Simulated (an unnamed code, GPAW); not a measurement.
An unnamed-code input for a self-consistent single point of NiTeSe (P1, 3 atoms in the cell) (DFT, PBEsol, plane waves, PAW files made with PBE):

Unnamed-code input:
```yaml
crystal:
  lattice:
    - [3.67925000, 0.00000000, 0.00000000]
    - [-1.83962500, 3.18632400, 0.00000000]
    - [0.00000000, 0.00000000, 5.10107700]
  atoms:
    - { symbol: Ni, position_ang: [0.02919669, -0.02466533, 0.09461988] }
    - { symbol: Te, position_ang: [1.81457299, 1.08955075, 3.81097382] }
    - { symbol: Se, position_ang: [-0.00414651, 2.12144177, 1.19547820] }
basis:
  ecutwfc: 420.0
kpoints:
  mp_grid: { grid: [7, 7, 5] }
hamiltonian:
  xc: pbesol
  pseudopotentials: { paw: { folder: ./paw }, kind: paw }
scf:
  occupations: { method: fermi_dirac, width: 0.1 }
output:
  forces: true
  eigenvalues: true
  stress: true
```

Problem. Give the GPAW input for the same structure, mesh, smearing and functional.

Solution. One input that does it (others would too):

```python
from ase import Atoms
from ase.units import GPa
from gpaw import GPAW

atoms = Atoms(['Ni', 'Te', 'Se'],
              cell=[[3.679250, 0.000000, 0.000000],
                    [-1.839625, 3.186324, 0.000000],
                    [0.000000, 0.000000, 5.101077]],
              positions=[[0.029197, -0.024665, 0.094620],
                         [1.814573, 1.089551, 3.810974],
                         [-0.004147, 2.121442, 1.195478]],
              pbc=True)

calc = GPAW(mode={'name': 'pw', 'ecut': 800},
            xc='PBEsol',
            kpts=(7, 7, 5),
            occupations={'name': 'fermi-dirac', 'width': 0.1},
            nbands=-7,
            symmetry={'symmorphic': False, 'tolerance': 0.0005},
            maxiter=120,
            txt='-')

atoms.calc = calc

energy = atoms.get_potential_energy()
print('Energy (eV):', round(energy, 6))
forces = atoms.get_forces()
print('Forces (eV/Ang):')
print(forces.round(5))
stress = atoms.get_stress()
print('Stress (GPa, Voigt):', (stress / GPa).round(4))
```

Basis settings and potentials, where a program has them, do not carry over. This input uses DFT PBEsol, plane waves, GPAW PAW datasets PBEsol (made by gpaw-setup).

The starting cell comes from a database of computed structures (which also holds hypothetical and non-ambient phases and stackings), without a prior relaxation at this level. Its lattice was rescaled by a random factor within 2.5 % of one. For this run, on top of that: atoms moved at random.
